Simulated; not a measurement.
Base system: WS₂ in the 2H-MoS2 type structure (space group P6_3/mmc, No. 194; a = 3.154 Å, c = 12.137 Å).

Level of theory: PBE-D3(BJ), no spin-orbit coupling.

Its layers were stacked afresh in one of the ways listed below, and the cell was relaxed. The origin is at the centre of a hexagon of the first layer, and turns are about the c axis through it. The vector a₁+a₂ is the long diagonal of the in-plane cell, with the first layer's W at (a₁+a₂)/3. Results:

```csv
quantity,base,after
layer repeat distance,–,6.07 Å
gap between layers,–,2.92 Å
density,7.88 g/cm³,7.88 g/cm³
c/a ratio,3.848,3.848
```

Problem. Which of these stackings matches the results?
A. two layers a cell, second turned by 180° and shifted by [0, 0], start P6_3/mmc
B. two layers a cell, second turned by 180° and shifted by (a₁+a₂)/3, start P6_3/mmc
C. one layer a cell, next layer shifted by [0, 0], start P-6m2
D. two layers a cell, second turned by 180° and shifted by 2(a₁+a₂)/3, start P6_3/mmc

Solution. A, two layers a cell, second turned by 180° and shifted by [0, 0], start P6_3/mmc. This puts W over S and S over W, which is the base's own 2H stacking, so the relaxation returns the same cell, with the same density and c/a. For comparison, the gap between layers in the other runs: two layers a cell, second turned by 180° and shifted by 2(a₁+a₂)/3, start P6_3/mmc gives 2.97 Å; one layer a cell, next layer shifted by [0, 0], start P-6m2 gives 3.50 Å; two layers a cell, second turned by 180° and shifted by (a₁+a₂)/3, start P6_3/mmc gives 3.47 Å.

With W present, leaving out spin-orbit coupling can shift gaps and masses markedly. Semilocal Kohn–Sham gaps tend to fall short of experiment. Each relaxation kept the symmetry of its starting cell; stability was not tested.
